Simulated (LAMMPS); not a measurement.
System: a free spherical particle of Si (diamond structure), 15 Å across, 87 atoms, heated at 3e+12 K/s.

Method: classical MD, pair style meam, file AlSiMgCuFe.meam; code LAMMPS.

Problem. Give the energy above the crystal at 0 K, the first temperature step at which 5 % of the atoms have moved over 2 Å as this potential yields it.

Solution. energy above the crystal at 0 K: 0.729 eV/atom; first temperature step at which 5 % of the atoms have moved over 2 Å: 809.8 K.

Caution: the potential energy dips on heating as the particle rearranges, so no melting point is read from it.
